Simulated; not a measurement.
Here is the system:

```yaml
crystal:
  lattice:
    - [4.44801, 0.00000, -0.03114]
    - [0.00000, 4.44801, 0.00000]
    - [-0.03114, 0.00000, 4.44801]
  atoms:
    - { symbol: Fe, position: [0.13624, 0.13659, 0.13661] }
    - { symbol: Fe, position: [0.63618, 0.36417, 0.86418] }
    - { symbol: Fe, position: [0.86376, 0.63659, 0.36339] }
    - { symbol: Fe, position: [0.36382, 0.86417, 0.63582] }
    - { symbol: Si, position: [0.84124, 0.84053, 0.84057] }
    - { symbol: Si, position: [0.34058, 0.65871, 0.15879] }
    - { symbol: Si, position: [0.15876, 0.34053, 0.65943] }
    - { symbol: Si, position: [0.65942, 0.15871, 0.34121] }
```

No spin polarisation.

Calculations: PBE (PAW, spin-orbit coupling left out). Settings: 11×11×11 k-points, 0.05 eV Fermi–Dirac smearing.

Task: Predict the space group and stress.

Result: 
- Space group = P2_1 (No. 4)
- Stress (xx, yy, zz, yz, xz, xy; compression positive) = (0.04, 0.01, 0.03, 0.00, 2.13, 0.00) GPa

The cells carry an imposed strain or load. No phonon test of stability was made. All final runs are without spin polarisation. The cell was made from FeSi (space group P2_13, No. 198; non-magnetic) by this change: tensor shear ε_xz = −0.70 %.
